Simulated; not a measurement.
The parent structure is Ag₃SI in the anti-perovskite structure (space group Pm-3m, No. 221; a = 4.869 Å).

The change: cell and atoms relaxed at a pressure of 1.5 GPa.

Levels (PAW): PBEsol (420 eV, no SOC); PBEsol+SOC (420 eV, spin-orbit coupling included).

The geometry is relaxed with PBEsol.

| Quantity | Result |
|---|---|
| PBEsol smallest direct gap | 0.84 eV |
| PBEsol lowest conduction level above the VBM at special points | Γ 0.78 eV; M 0.84 eV; X 2.52 eV; R 4.91 eV |
| PBEsol gap character | indirect, M → Γ |

Question: How does going to PBEsol+SOC change the smallest direct gap, lowest conduction level above the VBM at special points and gap character?

Answer: The smallest direct gap decreases by 0.19 eV to 0.65 eV; the lowest conduction level above the VBM at special points goes from Γ 0.78 eV; M 0.84 eV; X 2.52 eV; R 4.91 eV to Γ 0.60 eV; M 0.65 eV; X 2.33 eV; R 4.40 eV; the gap character remains indirect, M → Γ.

Single points use the geometry relaxed with PBEsol. The spin-orbit shifts are approximate. With I present, leaving out spin-orbit coupling can change the band edges. Load acts through the strain it causes; cell and atoms are relaxed under it. No phonon test of stability was made.
